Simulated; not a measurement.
A computed series for SiC: thickness series

The parent structure is SiC in the zinc blende structure (space group F-43m, No. 216; a = 4.3563 Å). Axes: x, y, z lie along the cube axes.

Free-standing slabs (2 atom(s) a layer) normal to [110] with 15 Å of vacuum; in-plane cell held at bulk.

Method: DFT with r2SCAN, PAW potentials and a 500 eV plane-wave cutoff, scalar-relativistic without spin-orbit coupling.

Notes on the quantities. excess energy per area of both faces: slab less bulk energy over the cell's area: twice a surface energy; uncertain by up to 0.07 J/m²; layer's space group: with vacuum.

| variant | band gap | gap character | excess energy per area of both faces | shortest interatomic distance | layer's space group |
|---|---|---|---|---|---|
| base | 1.71 eV | – | – | 188.6 pm | – |
| 1 layer | 0.16 eV | direct at U | – | 166.6 pm | Pmm2 (No. 25) |
| 2 layers | ? | ? | ? | ? | Pmn2_1 (No. 31) |
| 3 layers | zero | – | 6.7 J/m² | 177.5 pm | Pmm2 (No. 25) |
| 4 layers | 0.94 eV | indirect, Z–U (67 % along) → k = (0.455, 0, 0) in the run's primitive reciprocal basis | 6.26 J/m² | 177.5 pm | Pmn2_1 (No. 31) |
| 5 layers | 0.26 eV | indirect, U → X | 6.43 J/m² | 177.2 pm | Pmm2 (No. 25) |
| 6 layers | 0.71 eV | indirect, U → X | 6.36 J/m² | 177.2 pm | Pmn2_1 (No. 31) |
| 7 layers | 0.25 eV | indirect, U → X | 6.38 J/m² | 177.2 pm | Pmm2 (No. 25) |

Q: Some entries are withheld; estimate them.

A: 
- 2 layers, band gap: 2.60 eV
- 2 layers, gap character: indirect, k = (0.182, 3/8, 0) in the run's primitive reciprocal basis → Γ–X (85 % along)
- 2 layers, excess energy per area of both faces: 4.45 J/m²
- 2 layers, shortest interatomic distance: 174.9 pm

Slab and bulk use different k-meshes, which limits the precision of the excess energy. Whether these cells are dynamically stable was not tested. All final runs are without spin polarisation. A zero or small gap of SiC can be the functional's error rather than a property of the material. k-point labels follow each cell's own Brillouin zone.
